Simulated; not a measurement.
## Fe2B, element substitutions

Consider Fe2B (space group I4/mcm, No. 140; a = 4.9833 Å, c = 4.1556 Å; ferromagnetic).

Each row replaces one element on all its sites; cell and atoms are relaxed.

All numbers come from DFT with PBEsol, PAW potentials and a 420 eV plane-wave cutoff, scalar-relativistic without spin-orbit coupling.

| change | c/a ratio | density | shortest interatomic distance |
|---|---|---|---|
| base | 0.834 | 7.88 g/cm³ | 2.078 Å |
| B → In | 0.927 | 8.15 g/cm³ | (withheld) |
| Fe → Re | 0.831 | 18.60 g/cm³ | (withheld) |
| B → C | (withheld) | (withheld) | 2.072 Å |

Q: What belongs in the blanks?

A: 
- B → In, shortest interatomic distance: 2.205 Å
- Fe → Re, shortest interatomic distance: 2.278 Å
- B → C, c/a ratio: 0.941
- B → C, density: 8.16 g/cm³

The magnetic state is the one reached from the starting moments; the real material's order can differ, and small cells can't hold many antiferromagnetic ones. Stability against distortions was not tested. As relaxed here, InFe2, Re2B and Fe2C are hypothetical phases, not in the database extracts checked. Spin-polarised in the final run: InFe2, base and Fe2C; the other runs are not.
